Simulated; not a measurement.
Zinc-blende LiF (model structure) was calculated with PBE (PAW).

Settings: plane-wave cutoff 500 eV, 12×12×12 k mesh, gaussian smearing 0.02 eV, scalar-relativistic PAW data made under PBE.

Cell (relaxed at this level):

```yaml
crystal:
  lattice:
    - [0.00000, 2.18224, 2.18224]
    - [2.18224, 0.00000, 2.18224]
    - [2.18224, 2.18224, 0.00000]
  atoms:
    - { symbol: Li, position: [0.00000, 0.00000, 0.00000] }
    - { symbol: F, position: [0.25000, 0.25000, 0.25000] }
```

Task: Estimate the band gap that the calculation returns.

Result: 
- band gap: 7.65 eV (on the SCF k mesh)

Note: the relaxation could raise the start's symmetry but not lower it, so the cell can be a saddle point.

Computed values are for the static lattice.

It cost very roughly 10 core-seconds of CPU time.

A model structure was made by putting elements into a prototype or built by hand; it is no filed structure, need not be a known phase, and can be a saddle point held by its symmetry.
